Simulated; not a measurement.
The slab is cubic HfO2(111), 2x2 cell, 3 O-Hf-O trilayers, lowest trilayer fixed; cell 7.2 x 7.2 Å at 60°; about 8 Å thick over the host's atoms, 12 atoms held. The numbers are results of PBE-D3(BJ) (plane waves to 420 eV, PAW), not measurements. k mesh 2 x 2 x 1. The slab states were run without spin polarisation. No spin-orbit coupling. A thicker slab, a larger cell or a denser mesh can move such energies by a tenth of an eV or more. No zero-point or entropy terms are included. Each state was relaxed from one prepared geometry.

One SiCl4 a cell is brought to cubic HfO2(111). Relaxed result near the molecule:

```
atom    x (Å)  y (Å)   z (Å)
------  -----  -----  ------
Si(a0)  3.679  4.268  11.829
Cl(a1)  5.077  2.929  11.180
Cl(a2)  1.787  3.636  11.424
Cl(a3)  4.040  6.125  11.050
Cl(a4)  3.868  4.422  13.853
```

**Question.** What is the adsorption energy against the free SiCl4 and the slab before, and how much of it is dispersion?

**Answer.** -0.66 eV (negative: bound); the D3 term gives -0.69 eV of it. Its closest contacts to the rest of the cell: Cl(a3)...O(0) 3.20 Å, Si(a0)...O(2) 3.24 Å, Cl(a1)...O(2) 3.25 Å.

The cubic phase is not the stable one at low temperature (that is monoclinic); the slab is cut from it, its cell and bottom layer are held, and the free layers may rumple.
